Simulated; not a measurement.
## Pulling apart fcc Ag on a (210) plane

A periodic column of 13 atoms of fcc Ag on a (210) plane, 12.1 Å high with a cross-section of 19.24 Å², is opened rigidly by δ between two planes (Ag and Ag) that lie 0.93 Å apart in the crystal; no atom relaxes. E is the energy per area over the closed crystal. It reaches 1.86 J/m² at δ = 3.5 Å and 1.894 J/m² at 7 Å, which is taken as W, the work of separation into unrelaxed faces. Rose's binding relation, made for metals, has E = W·[1 - (1 + t)·exp(-t)] with t = δ/λ, so each row gives a t, and t should be a line through zero in δ. At large t a small error in W moves t much: 1 % in W is about 0.05 at t = 3. These are PBE (plane waves to 420 eV, PAW) values and carry that method's errors. All rows share a 11×9×4 k mesh and Fermi-Dirac smearing of 0.1 eV (energies taken to zero smearing), without spin polarisation or spin-orbit coupling.

| δ (Å) | t | E (J/m²) |
|---|---|---|
| 0.30 | 0.49 | 0.166 |
| 0.45 | 0.73 | 0.313 |
| 0.60 | 0.96 | 0.474 |
| 0.80 | 1.27 | 0.689 |
| 1.00 | 1.59 | 0.892 |
| 1.70 | ? | ? |

Fit t of the 5 rows that show it with a straight line. With u = δ - 0.63, the rows have u = -0.33000, -0.18000, -0.03000, 0.17000, 0.37000. Means: u 0, t 1.008. About the means, the sum of products is 0.48230 and the sum of squares of u is 0.30800; the slope is their ratio. Least squares gives t = 1.008 + 1.566·u. Residuals (row less fit): -0.001, 0.004, -0.001, -0.004, 0.003; standard error 0.004 (degrees of freedom: 3). The slope gives λ = 0.64 Å, and the line's value at δ = 0 is 0.02, where the relation has zero. The relation's largest opening stress is W/(e·λ) = 1.894/(2.718 × 0.64) × 10 = 11 GPa; the steepest step between computed openings has 11 GPa.

**Question.** Predict the withheld t at δ = 1.70 from the fit, and compare with the calculation.

**Answer.** u = 1.07000, so t = 1.008 + 1.566 × 1.07000 = 2.684. The calculation gives 2.71, 0.026 above the prediction (1.2 % of the range of t in the table). The row lies outside the fitted rows, so this is an extrapolation.

 Openings of 0.15, 1.3, 2.2 and 2.8 Å were run too and aren't shown. Only series are tabulated where E rises all the way to W of 0.6 J/m² or more and the shown t lie near a line through zero, so the table doesn't show how often the relation holds.

In energy, the predicted t means E = 1.894 × [1 - (1 + 2.68)·exp(-2.68)] = 1.42 J/m², against 1.43 J/m² from the run.

Each row is one calculation, so residuals can be the form's limits or numerical noise.
